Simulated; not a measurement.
Start of a relaxation of hexagonal La2O3 strained to 4H silicon carbide (strained as in a stack):

```yaml
crystal:
  lattice:
    - [4.09309, 0.00000, 0.00000]
    - [-2.04655, 3.54472, 0.00000]
    - [0.00000, 0.00000, 6.06783]
  atoms:
    - { symbol: La, position: [0.33333, 0.66667, 0.24737] }
    - { symbol: La, position: [0.66667, 0.33333, 0.75263] }
    - { symbol: O, position: [0.00000, 0.00000, 0.00000] }
    - { symbol: O, position: [0.33333, 0.66667, 0.64531] }
    - { symbol: O, position: [0.66667, 0.33333, 0.35469] }
```

All values below come from PBE (plane waves to 420 eV, PAW). No spin–orbit coupling. Its k-point mesh 8×8×5, Fermi–Dirac width 0.01 eV.

Held fixed: cell quantities a, b, gamma; free forces relaxed under 0.02 eV/Å.

What does it relax into, and how much energy is released?

The energy falls by 0.028 eV, and the end has space group P-3m1, which the start had and the run cannot lower.

```yaml
crystal:
  lattice:
    - [4.09309, 0.00000, 0.00000]
    - [-2.04655, 3.54472, 0.00000]
    - [0.00000, 0.00000, 5.89550]
  atoms:
    - { symbol: La, position: [0.33333, 0.66667, 0.24602] }
    - { symbol: La, position: [0.66667, 0.33333, 0.75398] }
    - { symbol: O, position: [0.00000, 0.00000, 0.00000] }
    - { symbol: O, position: [0.33333, 0.66667, 0.65069] }
    - { symbol: O, position: [0.66667, 0.33333, 0.34931] }
```
